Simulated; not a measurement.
A periodic model of amorphous carbon (C64): The frame is taken from the quench, at a set temperature of 300 K (mean kinetic temperature of the stretch 441 K), run with the CHGNet potential and a short-range wall. The volume is set by the preparation, not predicted. It is a model cell: composition and starting density were chosen by hand, and all elements were melted together. Levels lie close to the Fermi energy in this frame, and no moments were tried. The stretch lasted under a few ps.

```xyz
64
Lattice="8.2717 0.0000 0.0000 0.0000 8.2717 0.0000 0.0000 0.0000 8.2717" Properties=species:S:1:pos:R:3 pbc="T T T"
C      5.1942     1.9757     5.2833
C      3.4142     7.9415     0.2647
C      0.9839     7.4144     4.5463
C      2.9564     1.9783     1.4073
C      6.8647     6.7053     7.4681
C      2.5816     0.7279     0.8587
C      5.3237     0.6446     4.8699
C      7.5559     4.4364     2.9808
C      4.3873     3.8569     1.2475
C      3.4352     5.7154     7.4570
C      7.1656     3.3874     5.6183
C      6.3495     2.7397     1.2291
C      4.0089     2.6616     5.4375
C      0.2354     5.4429     3.3415
C      5.4916     6.8506     7.5956
C      3.5595     4.4932     2.0429
C      2.1241     4.1577     1.9966
C      7.2692     1.1163     5.6289
C      3.0730     4.3948     7.0885
C      1.5151     5.1865     2.9776
C      4.8082     7.9445     0.0833
C      2.7975     6.6536     0.0708
C      2.0641     3.5872     7.6465
C      0.3999     2.9657     5.7185
C      0.2317     4.9023     7.2949
C      6.8085     7.1380     4.3133
C      2.7387     2.2645     4.9590
C      6.2343     4.7658     2.6067
C      8.0928     3.1289     2.7401
C      8.1580     6.6867     3.9837
C      7.4250     5.5891     6.7649
C      5.2513     5.7554     3.0665
C      2.5929     5.9308     3.4499
C      2.2931     6.9547     4.3379
C      7.6230     2.3716     1.6625
C      1.7183     4.2894     0.5943
C      5.2356     4.6868     6.3651
C      7.6686     7.5477     8.1811
C      5.7700     3.9758     1.5758
C      1.5157     2.9350     4.5959
C      5.3539     1.8984     0.7767
C      0.8312     3.7483     6.8609
C      1.1770     0.4838     5.0448
C      7.0835     0.3743     0.4940
C      6.6008     4.6382     6.0526
C      4.5950     7.9184     4.2226
C      0.8880     5.2747     0.1497
C      1.4516     6.5124     0.2472
C      0.3021     1.3968     5.5879
C      6.6173     0.0929     4.9794
C      8.1649     1.2347     1.0567
C      2.1479     2.7498     2.3061
C      5.7504     0.6030     0.4498
C      0.7560     7.6392     0.0137
C      2.5112     0.8786     4.9019
C      4.1084     3.8473     6.2514
C      4.7701     5.8324     7.0545
C      3.8966     5.4595     2.9048
C      1.1272     2.6950     3.2549
C      4.0861     2.5724     0.8306
C      1.1685     0.5258     0.7600
C      3.2415     8.0080     4.6027
C      6.4406     2.2860     5.7698
C      5.5284     6.8432     3.8717
```

Level of theory: PBE-D3(BJ), scalar-relativistic without spin-orbit coupling (plane waves to 420 eV, PAW). Sampling: one k-point at (1/4, 1/4, 1/4); Fermi-Dirac width 0.05 eV; no spin polarisation. One k-point is coarse where levels lie close to the Fermi energy, as here: forces can move by some tenths of an eV/Å on a denser mesh.

Q: What static pressure (without the ions' kinetic part) does the frame have on this sampling and cutoff?

A: 18.24 GPa

Q: Give the DFT forces beside those of the CHGNet potential, and the mean absolute difference of the components.

A: 
```
atom     Fx     Fy     Fz  Fx CHGNet  Fy CHGNet  Fz CHGNet
----  -----  -----  -----  ---------  ---------  ---------
C1    -2.70  -2.19   0.50      -1.76      -1.06      -0.38
C2    -0.55   0.28   0.93      -0.53       0.04       0.38
C3    -0.30  -0.49  -0.25      -0.93      -0.49      -0.22
C4    -1.35   0.05   1.03      -0.29      -0.29      -0.06
C5     1.12  -1.13  -0.30       0.40      -0.82      -0.66
C6    -1.61  -1.61   0.44      -1.41      -0.50       0.35
C7     0.55  -1.45  -1.65      -0.40      -2.33      -1.53
C8     0.51  -0.14   0.63       0.47       0.05       0.13
C9     2.53  -0.17  -0.37       2.20       0.31      -0.21
C10    0.11  -0.17   1.75      -0.15      -0.11       0.60
C11    1.98   2.31   0.97       1.65       1.92       0.67
C12   -0.04   1.30   0.04       0.00       0.72      -0.04
C13   -0.83   2.66   0.63      -0.63       1.94       0.79
C14   -1.86   0.72   0.67      -1.46       0.18       0.51
C15   -1.37   1.09   0.60      -0.98       0.92       0.61
C16   -2.12   0.45  -0.19      -1.94       0.08       0.03
C17    1.28   3.22  -0.94       0.24       1.24      -0.93
C18    0.03  -0.21   0.05       0.33      -1.01       0.24
C19    1.81  -1.41  -1.96       0.36      -1.39      -1.22
C20    2.79  -0.54  -1.28       2.52      -0.15      -0.35
C21    1.62  -2.48  -2.09       0.94      -2.37      -1.57
C22    3.41   0.47  -1.73       2.01       0.40      -0.97
C23   -1.72  -0.34   1.53      -0.56       1.34       0.68
C24    0.67   0.35  -1.12       1.14      -0.53      -1.42
C25   -1.08  -0.59  -2.51      -0.99      -0.09      -1.35
C26    1.56   1.27  -0.29       1.59       0.93       0.13
C27    2.03  -1.18   0.71       0.06      -0.14       0.52
C28   -1.08   1.02  -1.30      -0.66       0.15      -0.36
C29    0.80   0.77  -0.39       0.21       0.55      -0.09
C30   -0.39  -0.21   1.64      -0.19       0.28       0.86
C31   -1.67  -1.19  -0.28      -1.20      -1.22      -0.70
C32    0.16  -0.45   0.95       0.37       0.45       0.84
C33    1.15   0.32   0.86       0.23       0.45       0.54
C34    0.85   0.02  -0.76       1.20      -0.10      -0.80
C35    0.36  -0.10   0.35       0.76      -0.08       0.27
C36   -0.81  -0.95   0.55      -0.70      -1.56       0.04
C37   -0.20   1.16  -0.71       0.42       0.25      -0.44
C38   -1.40   0.70  -0.38      -1.14       0.39      -0.15
C39   -0.71  -0.90   0.24      -0.24      -0.48      -0.09
C40   -2.23   0.59  -1.88      -0.72       0.54       0.20
C41   -0.40  -0.19  -0.98       0.05      -0.17      -0.36
C42    0.37  -1.64  -1.03       0.73      -2.07      -0.45
C43   -0.79   0.23   0.68      -1.00       0.38       0.22
C44    3.26   1.15   0.52       3.01       1.08       0.72
C45    0.15  -0.31  -0.25       0.50      -0.61       0.06
C46   -1.70  -0.11   1.40      -1.35       1.01       1.04
C47    0.54  -0.32   2.82       0.55       1.34       2.10
C48   -0.49   1.01  -0.08       0.13       0.17       0.13
C49    0.23   0.37   1.23       0.15       1.09       0.73
C50    0.04   1.68   1.09       0.19       1.20       0.82
C51   -0.47  -1.92  -0.91      -0.10      -1.41      -0.54
C52    1.55  -2.75  -2.11       0.13      -1.12      -1.02
C53   -2.31   1.94   0.92      -2.07       1.88       0.62
C54   -0.28   0.91   2.04       0.65       1.23       1.03
C55    0.19   0.09   0.18       0.36      -0.10       0.03
C56   -0.36  -0.19  -1.18       0.04      -0.36      -0.63
C57   -1.17   0.79   0.23      -0.98       1.00       0.42
C58   -1.28   1.44   0.89      -0.71       1.15       0.73
C59   -1.33   0.83   3.73      -0.34      -0.24       1.07
C60    1.35  -0.82   0.04       0.13      -1.50       0.35
C61   -0.34   0.67  -0.66      -0.59       0.42      -0.27
C62    1.22  -1.83  -1.97       0.94      -1.72      -1.13
C63    1.10  -1.67  -0.67       0.23      -0.32       0.11
C64   -0.38  -0.20  -0.62      -0.85      -0.72      -0.63
```
(forces in eV/Å)
Mean absolute difference 0.511 eV/Å against an r.m.s. DFT component of 1.26 eV/Å.
